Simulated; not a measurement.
The parent structure is CdSe in the zinc blende structure (space group F-43m, No. 216; a = 6.082 Å). Axes: x, y, z lie along the cube axes.

Level of theory: PBEsol, PAW, cutoff 420 eV, scalar-relativistic without spin-orbit coupling.

Before the change:

Electron mass: 0.049 mₑ (at Γ)
Band gap: 0.48 eV

Now apply this change: tensile biaxial strain of 0.42 % in the plane normal to [111], as in epitaxy on a mismatched substrate; the out-of-plane cell vector and the atoms relax.

Task: What does the calculation give for the electron mass after the change?

Result: The electron mass becomes 0.048 mₑ (at Γ) (base: 0.049 mₑ (at Γ)).

Task: What does the calculation give for the band gap after the change?

Result: The band gap shrinks by 0.03 eV (0.48 eV → 0.45 eV).

Masses are band curvatures over ±0.01 Å⁻¹ around the edge. Gaps are read on the SCF mesh and a high-symmetry path. No phonon test of stability was made.
